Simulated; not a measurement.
Troubleshooting the program: a failed run on MnSnI3 (Pm-3m, 5 atoms in the cell). The aim is a self-consistent single point with DFT, PBEsol, plane waves, default PAW files made with PBE.

Cell that was meant: a = 6.1901 Å, b = 6.1901 Å, c = 6.1901 Å, α = 90.00°, β = 90.00°, γ = 90.00°.

Part of the input:

Input:
```yaml
    - [0.000000, 6.190082, 0.000000]
    - [0.000000, 0.000000, 6.190082]
  atoms:
    - { symbol: Sn, position: [3.095041, 3.095041, 3.095041] }
    - { symbol: I, position: [0.000000, 3.095041, 3.095041] }
    - { symbol: I, position: [3.095041, 0.000000, 3.095041] }
    - { symbol: I, position: [3.095041, 3.095041, 0.000000] }
    - { symbol: Mn, position: [0.000000, 0.000000, 0.000000], spin: 4.0 }
kpoints:
  mp_grid: { grid: [5, 5, 5] }
```

Output, abridged:

```
WARN basis.ecutwfc = 420 eV, the default
WARN dft: RAYON_NUM_THREADS=1 ignored (pool sized by the plan → 1); use --threads N
Pseudopotentials: kind: paw
Pseudopotential: Sn, paw, valence charge 14
Pseudopotential: I, paw, valence charge 17
Pseudopotential: Mn, paw, valence charge 15
Error: SCF: the overlap matrix is not positive definite, so this SCF or pass stopped before solving anything: energies and bands computed with it would not be physical. With PAW pseudopotential files every eigenvalue of that matrix must be above 0; at 19 of 19 k-points the lowest is not, and the worst, at k-point 9 (counted from zero), is -2.1e-1 (as computed, with no allowance for rounding). The cause is the files, the structure or the cutoff, not the eigensolver. Where the projector spheres of two atoms overlap (a projector without an augmentation charge has none), move the closest atoms apart or use files with smaller projector spheres; norm-conserving files [...]
```

**Question.** From the messages shown, name the fault and mend the input.

**Answer.** The fault is fractional and Cartesian coordinates mixed up; here the program stops on it instead of giving results. To fix it, make label and numbers agree, by changing either. The program stopped before any SCF iteration.

The sound input it was made from differs as follows (other fixes are possible):
```diff
-    - { symbol: Sn, position: [3.095041, 3.095041, 3.095041] }
-    - { symbol: I, position: [0.000000, 3.095041, 3.095041] }
-    - { symbol: I, position: [3.095041, 0.000000, 3.095041] }
-    - { symbol: I, position: [3.095041, 3.095041, 0.000000] }
+    - { symbol: Sn, position: [0.500000, 0.500000, 0.500000] }
+    - { symbol: I, position: [0.000000, 0.500000, 0.500000] }
+    - { symbol: I, position: [0.500000, 0.000000, 0.500000] }
+    - { symbol: I, position: [0.500000, 0.500000, 0.000000] }
```

With that input, the run converged in 13 iterations: free energy E − TS (on the zero of these files) -32113.5998 eV; pressure -1.53 GPa; size of the cell's spin moment 5.96 μB (DFT, PBEsol, plane waves, default PAW files made with PBE).

On the sound input: the starting cell comes from a database of published, mostly measured structures (it also holds non-ambient and calculated ones), without a prior relaxation at this level. Take it as a hypothetical model, not as a known phase of MnSnI3: Mn sits alone in the large A-site cage of a tin iodide perovskite, which normally holds a big monovalent cation such as Cs⁺ or methylammonium. Its lattice was rescaled by a random factor within 2.5 % of one. With one magnetic atom in the cell only a parallel order is possible. The program's pressure includes its estimate of the finite-basis (Pulay) stress.
